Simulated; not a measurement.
System: zinc-blende ZnO (metastable phase). Method: rVV10 (PAW).

Settings: plane-wave cutoff 520 eV, 12×12×12 k mesh, Fermi–Dirac smearing 0.01 eV, scalar-relativistic PAW data made under PBE.

Energies at three volumes about the minimum:

```
V (Å³/atom)  E − E_lowest (meV/atom)
-----------  -----------------------
12.141                          2.12
12.389                          0.00
12.636                          1.97
```

### Question
Fit a parabola by hand: where is the minimum, what lattice constant follows, and what is the bulk modulus?

### Answer
Slopes: (0.00 − 2.12)/(12.389 − 12.141) = -8.548 and (1.97 − 0.00)/(12.636 − 12.389) = 7.976 meV/Å³. Curvature E″ = 2 × (7.976 − (-8.548))/(12.636 − 12.141) = 66.764 meV/Å⁶. From the middle of the first interval, the slope vanishes at V0 = 12.2650 − (-8.548)/66.764 = 12.393 Å³/atom. B = V0 E″ = 12.393 × 66.764 meV/Å³ × 0.1602 GPa per meV/Å³ = 133 GPa. With 8 atoms in the cube, a = (8 × 12.393)^(1/3) = 4.628 Å. The full Birch–Murnaghan fit to all volumes gives V0 = 12.389 Å³/atom and B0 = 132 GPa.

Note: the relaxation could not lower the start's symmetry, so the cell can be a saddle point above a distorted one.
